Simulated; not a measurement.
## The (110) surface of rock-salt ZrC in its 1x1 cell (cut with top plane C + Zr, bottom plane C + Zr), outermost plane spacing 1.66 Å in the ideal cut

Method: PBE (plane waves to 420 eV, PAW).

Model: 14-atom slab, C7Zr7, 10.0 Å thick at the start (thin: gaps and levels are the slab's own), 11x8x1 mesh, Fermi-Dirac 0.1 eV, dipole correction, all atoms relaxed; start symmetry kept, larger cells not searched; no spin, no spin-orbit, no U.

```
Quantity                                                             Value
-----------------------------------  -------------------------------------
surface energy (mean of both faces)                              3.23 J/m²
surface energy before relaxation                                 3.49 J/m²
work function of the top face                                      3.43 eV
energy released by relaxation                                      0.51 eV
cost                                 about 6 core-minutes (a rough figure)
```
